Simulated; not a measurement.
Base system: LiF in the rock salt structure (space group Fm-3m, No. 225; a = 4.0079 Å). Axes: x, y, z lie along the cube axes.

Computed with PBEsol, no spin-orbit coupling.

For the base:

| Quantity | Result |
|---|---|
| Electron mass | 0.88 mₑ (at Γ) |
| Band gap | 9.05 eV |

Now apply this change: tensile biaxial strain of 0.50 % in the plane normal to [001], as in epitaxy on a mismatched substrate; the out-of-plane cell vector and the atoms relax.

**Question.** What happens to the electron mass?

**Answer.** The electron mass remains 0.88 mₑ (at Γ).

**Question.** What does the calculation give for the band gap after the change?

**Answer.** The band gap falls by 0.06 eV (9.05 eV → 8.99 eV).

Masses are band curvatures over ±0.01 Å⁻¹ around the edge. No phonon test of stability was made.
